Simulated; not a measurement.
Registries of BP-ML on MoS2 (MoS2 trigonal-prismatic (1H); BP-ML is planar boron phosphide; BP-ML a predicted or substrate-bound sheet, here free; layers strained to one cell); energies are over the lowest registry tried, which need not be among these:

A. antiparallel, shifted by (2/3,1/3); facing atoms over hollows or bridges
B. antiparallel, no shift; facing B atop S
C. antiparallel, shifted by (1/3,2/3); facing P atop S

Method: PBE+D3(BJ) (plane waves to 420 eV, PAW). Spin–orbit coupling is left out; the runs are not spin-polarised; PBE gaps are too small against experiment. A dipole correction is on.

Question: Order them by energy over the lowest registry, lowest first.

Answer: A (0.0 meV/Å²), B (3.9 meV/Å²), C (7.1 meV/Å²)
